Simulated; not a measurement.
# Step by step: energy of configuration A over configuration B

This concerns the energy of configuration A over configuration B. The value is E(A) − E(B).

A: a slab of Ru (hcp, P6₃/mmc) cut along (0001), 24 atoms, hexagonal cell of 5.44 Å (25.7 Å²), symmetry P3m1 within 0.02 Å, 11.1 Å thick under 16 Å of vacuum, in-plane vectors held at the crystal's; planes from bottom to top: Ru4 × 5 | CH3, its two faces unlike (dipole correction applied); added, foreign or displaced atoms, above the top plane: CH3 bound through C to 1 Ru at 2.15 Å; spin state with PBE: run without spin.

B: a slab of Ru (hcp, P6₃/mmc) cut along (0001), 24 atoms, hexagonal cell of 5.44 Å (25.7 Å²), symmetry P3m1 within 0.02 Å, 10.6 Å thick under 16 Å of vacuum, in-plane vectors held at the crystal's; planes from bottom to top: Ru4 × 5 | CH3, its two faces unlike (dipole correction applied); added, foreign or displaced atoms, above the top plane: CH3 bound through C to 3 Ru at 2.31 Å; spin state with PBE: run without spin.

The program with PAW potentials; structures come from PBE relaxations, nuclei static, no net charge. The program runs with its default PAW set. Other levels take these structures. The lattices are those relaxed with PBE, so at other levels the solids can be strained, which adds to the spread. Larger cells are relaxed from a start prepared with the learned potential CHGNet till forces fall under 0.03 eV/Å, which some starts already meet. A dispersion term (D3(BJ), or D4 for r2SCAN) was computed beside these levels and is taken off wherever the name lacks it. The PAW files were made for PBE and serve at the other functionals too. Space groups of crystals are read within 0.01 Å. Cell A has symmetry P3m1 within 0.02 Å and got no random move, so less symmetric positions, which may lie lower, weren't tried. Cell B has symmetry P3m1 within 0.02 Å and got no random move, so less symmetric positions, which may lie lower, weren't tried.

Total energies of the cells in eV, at zero smearing width. They compare only within one column; the weights balance every element.

```csv
cell,atoms,weight,PBE,RPBE
A: Ru(0001) slab with CH3,24,+1,-117864.35295,-118012.47987
B: Ru(0001) slab with CH3,24,−1,-117864.73545,-118012.70949
```

PBE: (-117864.35295) − (-117864.73545) = 0.382 eV.

RPBE: (-118012.47987) − (-118012.70949) = 0.230 eV.

What follows from the PBE value: With equal degeneracies and no entropy terms, the ratio of A to B in equilibrium is exp(−ΔE/k_BT) with ΔE = 0.382 eV: 3.8×10^-7 at 300 K and 0.012 at 1000 K.
